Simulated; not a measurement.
A frame of ab initio MD of amorphous Si30O60 on monolayer 1H MoS2 (0001) on the last leg of its preparation, 700 fs into this leg, kinetic temperature 433 K, at a set volume with crystal atoms held. The leg lasts 0.7 ps and starts with fresh velocities, so the frame isn't in equilibrium. It is a model cell: composition and starting density were chosen by hand.

```yaml
crystal:
  lattice:
    - [9.55400, 0.00000, 0.00000]
    - [0.00000, 11.03200, 0.00000]
    - [0.00000, 0.00000, 20.72031]
  atoms:
    - { symbol: Mo, position: [0.00000, 0.16670, 0.08991] }
    - { symbol: Mo, position: [0.16663, 0.41670, 0.08991] }
    - { symbol: Mo, position: [0.00000, 0.66670, 0.08991] }
    - { symbol: Mo, position: [0.16663, 0.91670, 0.08991] }
    - { symbol: Mo, position: [0.33337, 0.16670, 0.08991] }
    - { symbol: Mo, position: [0.50000, 0.41670, 0.08991] }
    - { symbol: Mo, position: [0.33337, 0.66670, 0.08991] }
    - { symbol: Mo, position: [0.50000, 0.91670, 0.08991] }
    - { symbol: Mo, position: [0.66663, 0.16670, 0.08991] }
    - { symbol: Mo, position: [0.83337, 0.41670, 0.08991] }
    - { symbol: Mo, position: [0.66663, 0.66670, 0.08991] }
    - { symbol: Mo, position: [0.83337, 0.91670, 0.08991] }
    - { symbol: S, position: [0.16663, 0.08330, 0.01448] }
    - { symbol: S, position: [0.00000, 0.33330, 0.01448] }
    - { symbol: S, position: [0.16663, 0.58330, 0.01448] }
    - { symbol: S, position: [0.00000, 0.83330, 0.01448] }
    - { symbol: S, position: [0.50000, 0.08330, 0.01448] }
    - { symbol: S, position: [0.33337, 0.33330, 0.01448] }
    - { symbol: S, position: [0.50000, 0.58330, 0.01448] }
    - { symbol: S, position: [0.33337, 0.83330, 0.01448] }
    - { symbol: S, position: [0.83337, 0.08330, 0.01448] }
    - { symbol: S, position: [0.66663, 0.33330, 0.01448] }
    - { symbol: S, position: [0.83337, 0.58330, 0.01448] }
    - { symbol: S, position: [0.66663, 0.83330, 0.01448] }
    - { symbol: S, position: [0.16663, 0.08330, 0.16530] }
    - { symbol: S, position: [0.00000, 0.33330, 0.16530] }
    - { symbol: S, position: [0.16663, 0.58330, 0.16530] }
    - { symbol: S, position: [0.00000, 0.83330, 0.16530] }
    - { symbol: S, position: [0.50000, 0.08330, 0.16530] }
    - { symbol: S, position: [0.33337, 0.33330, 0.16530] }
    - { symbol: S, position: [0.50000, 0.58330, 0.16530] }
    - { symbol: S, position: [0.33337, 0.83330, 0.16530] }
    - { symbol: S, position: [0.83337, 0.08330, 0.16530] }
    - { symbol: S, position: [0.66663, 0.33330, 0.16530] }
    - { symbol: S, position: [0.83337, 0.58330, 0.16530] }
    - { symbol: S, position: [0.66663, 0.83330, 0.16530] }
    - { symbol: Si, position: [0.88778, 0.06513, 0.73118] }
    - { symbol: Si, position: [0.09511, 0.19598, 0.39247] }
    - { symbol: Si, position: [0.52767, 0.73565, 0.49950] }
    - { symbol: Si, position: [0.76368, 0.76202, 0.41695] }
    - { symbol: Si, position: [0.07658, 0.71044, 0.82278] }
    - { symbol: Si, position: [0.16739, 0.71256, 0.67814] }
    - { symbol: Si, position: [0.11251, 0.98496, 0.63322] }
    - { symbol: Si, position: [0.08151, 0.46557, 0.64238] }
    - { symbol: Si, position: [0.86130, 0.93884, 0.82282] }
    - { symbol: Si, position: [0.46803, 0.94392, 0.73478] }
    - { symbol: Si, position: [0.37222, 0.08224, 0.61770] }
    - { symbol: Si, position: [0.11297, 0.77706, 0.33373] }
    - { symbol: Si, position: [0.79771, 0.31363, 0.52031] }
    - { symbol: Si, position: [0.57564, 0.95780, 0.41057] }
    - { symbol: Si, position: [0.22896, 0.91367, 0.52123] }
    - { symbol: Si, position: [0.92832, 0.96226, 0.39502] }
    - { symbol: Si, position: [0.23862, 0.65816, 0.46976] }
    - { symbol: Si, position: [0.88811, 0.37373, 0.34106] }
    - { symbol: Si, position: [0.52073, 0.71654, 0.65670] }
    - { symbol: Si, position: [0.29334, 0.99112, 0.36597] }
    - { symbol: Si, position: [0.73797, 0.17144, 0.39930] }
    - { symbol: Si, position: [0.55278, 0.32605, 0.60609] }
    - { symbol: Si, position: [0.82542, 0.30008, 0.66098] }
    - { symbol: Si, position: [0.85500, 0.49087, 0.85427] }
    - { symbol: Si, position: [0.07585, 0.40858, 0.49983] }
    - { symbol: Si, position: [0.37539, 0.77751, 0.82997] }
    - { symbol: Si, position: [0.55581, 0.99407, 0.87695] }
    - { symbol: Si, position: [0.36797, 0.48845, 0.67976] }
    - { symbol: Si, position: [0.57141, 0.57121, 0.76927] }
    - { symbol: Si, position: [0.93917, 0.58360, 0.33450] }
    - { symbol: O, position: [0.68341, 0.68719, 0.47662] }
    - { symbol: O, position: [0.66710, 0.85969, 0.37604] }
    - { symbol: O, position: [0.24761, 0.13482, 0.36303] }
    - { symbol: O, position: [0.49191, 0.08111, 0.23745] }
    - { symbol: O, position: [0.40630, 0.64974, 0.47087] }
    - { symbol: O, position: [0.98511, 0.59363, 0.84746] }
    - { symbol: O, position: [0.20855, 0.10281, 0.64250] }
    - { symbol: O, position: [0.08401, 0.96227, 0.55808] }
    - { symbol: O, position: [0.83154, 0.66777, 0.36903] }
    - { symbol: O, position: [0.52807, 0.87367, 0.47440] }
    - { symbol: O, position: [0.17753, 0.69515, 0.39830] }
    - { symbol: O, position: [0.17107, 0.84821, 0.65584] }
    - { symbol: O, position: [0.98960, 0.46706, 0.38643] }
    - { symbol: O, position: [0.97170, 0.05584, 0.80058] }
    - { symbol: O, position: [0.10666, 0.39938, 0.57584] }
    - { symbol: O, position: [0.97508, 0.83197, 0.83295] }
    - { symbol: O, position: [0.73718, 0.30278, 0.36027] }
    - { symbol: O, position: [0.96769, 0.02249, 0.66435] }
    - { symbol: O, position: [0.99476, 0.25908, 0.33366] }
    - { symbol: O, position: [0.45752, 0.98210, 0.35828] }
    - { symbol: O, position: [0.46860, 0.45374, 0.74238] }
    - { symbol: O, position: [0.34057, 0.64260, 0.67589] }
    - { symbol: O, position: [0.81531, 0.21308, 0.46537] }
    - { symbol: O, position: [0.90618, 0.41679, 0.50238] }
    - { symbol: O, position: [0.08574, 0.61416, 0.63220] }
    - { symbol: O, position: [0.84573, 0.25181, 0.58978] }
    - { symbol: O, position: [0.55361, 0.84340, 0.69448] }
    - { symbol: O, position: [0.54797, 0.01505, 0.79452] }
    - { symbol: O, position: [0.12050, 0.29291, 0.45277] }
    - { symbol: O, position: [0.35610, 0.97910, 0.56413] }
    - { symbol: O, position: [0.21535, 0.76593, 0.53033] }
    - { symbol: O, position: [0.09621, 0.69787, 0.74564] }
    - { symbol: O, position: [0.33437, 0.86055, 0.76404] }
    - { symbol: O, position: [0.45260, 0.03294, 0.67737] }
    - { symbol: O, position: [0.93518, 0.41357, 0.66983] }
    - { symbol: O, position: [0.02749, 0.07101, 0.41931] }
    - { symbol: O, position: [0.73369, 0.95488, 0.87641] }
    - { symbol: O, position: [0.22294, 0.71380, 0.85371] }
    - { symbol: O, position: [0.47134, 0.66343, 0.80545] }
    - { symbol: O, position: [0.42901, 0.42798, 0.61466] }
    - { symbol: O, position: [0.20669, 0.44082, 0.69781] }
    - { symbol: O, position: [0.72220, 0.54024, 0.80342] }
    - { symbol: O, position: [0.15238, 0.53545, 0.48660] }
    - { symbol: O, position: [0.45926, 0.85483, 0.87977] }
    - { symbol: O, position: [0.05809, 0.65887, 0.29259] }
    - { symbol: O, position: [0.45434, 0.19969, 0.58951] }
    - { symbol: O, position: [0.59803, 0.10557, 0.43084] }
    - { symbol: O, position: [0.23945, 0.94467, 0.44184] }
    - { symbol: O, position: [0.63042, 0.36445, 0.53708] }
    - { symbol: O, position: [0.86236, 0.47996, 0.28628] }
    - { symbol: O, position: [0.24143, 0.88423, 0.32117] }
    - { symbol: O, position: [0.87158, 0.86138, 0.45204] }
    - { symbol: O, position: [0.97663, 0.87476, 0.33618] }
    - { symbol: O, position: [0.85746, 0.20995, 0.71834] }
    - { symbol: O, position: [0.77661, 0.96321, 0.75206] }
    - { symbol: O, position: [0.16821, 0.09321, 0.23609] }
    - { symbol: O, position: [0.80659, 0.05716, 0.36453] }
    - { symbol: O, position: [0.61475, 0.61551, 0.68933] }
    - { symbol: O, position: [0.52261, 0.74689, 0.58160] }
    - { symbol: O, position: [0.65343, 0.32831, 0.67063] }
```

These are PBE, scalar-relativistic without spin-orbit coupling (plane waves to 420 eV, PAW) values and carry that method's errors. Sampling: the zone centre alone; Fermi-Dirac width 0.1 eV; no spin polarisation.

Question: List the forces that the calculation returns.

Answer: 
| atom | Fx | Fy | Fz |
|---|---|---|---|
| Mo1 | -0.12 | -0.01 | 0.40 |
| Mo2 | 0.00 | -0.07 | 0.05 |
| Mo3 | 0.01 | -0.10 | 0.00 |
| Mo4 | 0.07 | -0.43 | 0.34 |
| Mo5 | 0.06 | 0.12 | 0.61 |
| Mo6 | -0.04 | -0.22 | 0.04 |
| Mo7 | -0.04 | -0.10 | 0.01 |
| Mo8 | 0.01 | -0.13 | 0.13 |
| Mo9 | 0.00 | -0.21 | 0.29 |
| Mo10 | 0.05 | -0.14 | -0.01 |
| Mo11 | 0.04 | -0.12 | 0.04 |
| Mo12 | -0.08 | -0.13 | 0.02 |
| S13 | -0.09 | -0.02 | 0.05 |
| S14 | 0.05 | 0.12 | -0.04 |
| S15 | 0.02 | 0.09 | 0.03 |
| S16 | -0.04 | 0.10 | -0.02 |
| S17 | 0.06 | -0.06 | 0.29 |
| S18 | -0.02 | 0.20 | -0.10 |
| S19 | -0.01 | 0.08 | 0.03 |
| S20 | -0.13 | 0.05 | 0.16 |
| S21 | 0.08 | -0.05 | -0.02 |
| S22 | -0.03 | 0.15 | -0.07 |
| S23 | -0.03 | 0.08 | 0.05 |
| S24 | 0.08 | 0.05 | 0.03 |
| S25 | 0.03 | 0.34 | -1.94 |
| S26 | 0.03 | 0.04 | -0.09 |
| S27 | 0.12 | -0.06 | -0.26 |
| S28 | -0.02 | 0.06 | -0.10 |
| S29 | -0.23 | -0.03 | -0.58 |
| S30 | -0.03 | 0.07 | 0.08 |
| S31 | 0.01 | 0.03 | -0.01 |
| S32 | 0.05 | 0.01 | -0.02 |
| S33 | -0.01 | 0.11 | -0.07 |
| S34 | 0.01 | 0.10 | 0.05 |
| S35 | -0.11 | 0.27 | -0.55 |
| S36 | -0.01 | 0.04 | 0.02 |
| Si37 | 1.71 | 1.34 | -0.64 |
| Si38 | 1.58 | 0.05 | -1.04 |
| Si39 | 1.43 | 0.43 | 1.67 |
| Si40 | -0.76 | 1.22 | 2.06 |
| Si41 | -4.39 | 0.41 | -0.66 |
| Si42 | 0.00 | -1.58 | -0.90 |
| Si43 | -1.42 | -0.63 | 0.17 |
| Si44 | -0.14 | 0.37 | 1.46 |
| Si45 | -0.53 | 1.40 | 0.57 |
| Si46 | 0.88 | -0.41 | 3.48 |
| Si47 | -0.77 | 1.92 | -0.91 |
| Si48 | 2.17 | 2.12 | 1.53 |
| Si49 | -1.86 | -0.44 | 1.53 |
| Si50 | -2.26 | 2.20 | 1.68 |
| Si51 | -0.49 | 0.86 | -1.65 |
| Si52 | -1.39 | 0.73 | 0.24 |
| Si53 | -2.07 | 1.25 | 0.77 |
| Si54 | -0.14 | -1.58 | 0.32 |
| Si55 | -0.35 | 2.20 | 0.41 |
| Si56 | -0.59 | 1.19 | 2.58 |
| Si57 | -1.29 | 0.73 | 1.09 |
| Si58 | -1.32 | -1.04 | -1.31 |
| Si59 | -0.37 | 1.34 | 1.24 |
| Si60 | 0.16 | 0.53 | -0.30 |
| Si61 | -0.06 | -0.28 | -1.21 |
| Si62 | -1.60 | -0.44 | -0.87 |
| Si63 | 0.54 | -0.49 | -0.75 |
| Si64 | -0.87 | -1.69 | 2.28 |
| Si65 | 1.18 | -1.99 | -1.89 |
| Si66 | 1.57 | -2.82 | -0.95 |
| O67 | -0.02 | 0.10 | -0.89 |
| O68 | 2.09 | -2.82 | -1.29 |
| O69 | -1.52 | 0.91 | 0.33 |
| O70 | 0.30 | 0.16 | -0.46 |
| O71 | 0.80 | -0.75 | -0.32 |
| O72 | -0.53 | -0.43 | -0.04 |
| O73 | 1.46 | 0.68 | 0.30 |
| O74 | 0.67 | -0.08 | -2.02 |
| O75 | -0.71 | 0.28 | 0.15 |
| O76 | -0.69 | 1.31 | -0.07 |
| O77 | -0.72 | 1.26 | -0.64 |
| O78 | 0.35 | 1.40 | -0.12 |
| O79 | -1.31 | 1.67 | -1.35 |
| O80 | -0.28 | -0.27 | 0.63 |
| O81 | 1.40 | -1.57 | 0.08 |
| O82 | 0.16 | -1.12 | 0.30 |
| O83 | 0.37 | 0.33 | -0.46 |
| O84 | -1.16 | -0.21 | 1.23 |
| O85 | 1.38 | -0.99 | 0.99 |
| O86 | -0.24 | -0.17 | -0.50 |
| O87 | -0.01 | 1.61 | 0.47 |
| O88 | 1.03 | 1.56 | -0.81 |
| O89 | 0.29 | -0.20 | 0.55 |
| O90 | -0.47 | 1.33 | -0.28 |
| O91 | -0.02 | 0.07 | -0.17 |
| O92 | -0.02 | -0.84 | -1.85 |
| O93 | 0.28 | -2.77 | -0.75 |
| O94 | -1.90 | -0.44 | -0.63 |
| O95 | 0.29 | -0.10 | 0.16 |
| O96 | -0.37 | -1.32 | -1.69 |
| O97 | 0.44 | -1.18 | -1.93 |
| O98 | -0.15 | -0.31 | 0.52 |
| O99 | 0.56 | 0.18 | 0.56 |
| O100 | 0.10 | 1.80 | 0.18 |
| O101 | -0.83 | 0.40 | 0.54 |
| O102 | -0.10 | -0.31 | 0.77 |
| O103 | 1.18 | -0.60 | -0.32 |
| O104 | 3.85 | 0.99 | 1.34 |
| O105 | 0.14 | 0.05 | 0.22 |
| O106 | -0.19 | 0.90 | 0.25 |
| O107 | 0.57 | 0.25 | -1.39 |
| O108 | -0.86 | 0.22 | -0.04 |
| O109 | 1.24 | 1.16 | -0.56 |
| O110 | 0.90 | 0.94 | 0.99 |
| O111 | -0.31 | 0.46 | 0.50 |
| O112 | 1.09 | 1.21 | 0.66 |
| O113 | 0.40 | -0.96 | -0.19 |
| O114 | 0.64 | -0.36 | 1.22 |
| O115 | 1.78 | -0.87 | 0.13 |
| O116 | -0.07 | 0.09 | 0.67 |
| O117 | -2.56 | -3.26 | -1.52 |
| O118 | 0.80 | 0.78 | -1.14 |
| O119 | 1.13 | -0.98 | 0.27 |
| O120 | -0.06 | -1.59 | 0.83 |
| O121 | -0.13 | -1.45 | -0.60 |
| O122 | -0.17 | -0.11 | 0.75 |
| O123 | 0.81 | -1.28 | -0.74 |
| O124 | 0.13 | -0.73 | 1.32 |
| O125 | -0.04 | -1.08 | -1.64 |
| O126 | 0.54 | -0.11 | -1.38 |
(forces in eV/Å)
